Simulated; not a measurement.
Response to strain in SnO

The reference is SnO (space group P4/nmm, No. 129; layered, stacked along the Cartesian z axis; relaxed with 0.1 eV smearing).

```xyz
4
Lattice="3.7685 0.0000 0.0000 0.0000 3.7685 0.0000 0.0000 0.0000 4.5571" Properties=species:S:1:pos:R:3 pbc="T T T"
Sn     1.8843     0.0000     3.4004
Sn     0.0000     1.8843     1.1567
O      1.8843     1.8843     0.0000
O      0.0000     0.0000     0.0000
```

Strains are applied to the cell and any free atomic positions relax.

All numbers come from PBEsol-D3(BJ) (PAW; 420 eV plane waves; no spin-orbit coupling).

Notes on the quantities. pressure: mean of the normal stresses, compression positive; energy relative to the base: free energy F.

```json
[
 {"case": "base", "pressure": "0.0 GPa", "energy relative to the base": "0 meV/atom", "largest internal atomic displacement": "–", "volume per atom": "16.18 Å³"},
 {"case": "isotropic strain −3.00 %", "pressure": "6.7 GPa", "energy relative to the base": "+27 meV/atom", "largest internal atomic displacement": "0.061 Å", "volume per atom": "14.77 Å³"},
 {"case": "isotropic strain −2.40 %", "pressure": "(withheld)", "energy relative to the base": "+17 meV/atom", "largest internal atomic displacement": "0.049 Å", "volume per atom": "15.04 Å³"},
 {"case": "isotropic strain −1.80 %", "pressure": "3.6 GPa", "energy relative to the base": "+9.1 meV/atom", "largest internal atomic displacement": "0.037 Å", "volume per atom": "15.32 Å³"},
 {"case": "isotropic strain −1.20 %", "pressure": "2.3 GPa", "energy relative to the base": "(withheld)", "largest internal atomic displacement": "0.025 Å", "volume per atom": "15.60 Å³"},
 {"case": "isotropic strain −0.60 %", "pressure": "1.1 GPa", "energy relative to the base": "+1.0 meV/atom", "largest internal atomic displacement": "(withheld)", "volume per atom": "15.89 Å³"}
]
```

Q: Some entries are withheld; estimate them.

A: 
- isotropic strain −2.40 %, pressure: 5.1 GPa
- isotropic strain −1.20 %, energy relative to the base: +4.0 meV/atom
- isotropic strain −0.60 %, largest internal atomic displacement: 0.013 Å

Stability against distortions was not tested. All final runs are without spin polarisation.
